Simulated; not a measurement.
# Na, pressure series

Start from Na in the bcc (W type) structure (space group Im-3m, No. 229; a = 4.197 Å).

Cell and atoms are relaxed at each pressure.

All numbers come from an electronic-structure code, PBE, PAW, cutoff 420 eV, scalar-relativistic without spin-orbit coupling, earlier PAW set.

Notes on the quantities. enthalpy: H = E + PV relative to the base's energy.

```tsv
variant	enthalpy	density
base	–	1.03 g/cm³
pressure −1 GPa	-0.25 eV/atom	0.87 g/cm³
pressure 0.9 GPa	+0.20 eV/atom	1.14 g/cm³
pressure 2.1 GPa	+0.44 eV/atom	1.25 g/cm³
pressure 4.5 GPa	+0.86 eV/atom	1.42 g/cm³
pressure 9 GPa	+1.56 eV/atom	1.66 g/cm³
pressure 15 GPa	+2.36 eV/atom	1.91 g/cm³
pressure 22.5 GPa	+3.24 eV/atom	2.15 g/cm³
pressure 30 GPa	+4.03 eV/atom	2.35 g/cm³
```

Load acts through the strain it causes; cell and atoms are relaxed under it. Whether these cells are dynamically stable was not tested. No other phases were tried under pressure.
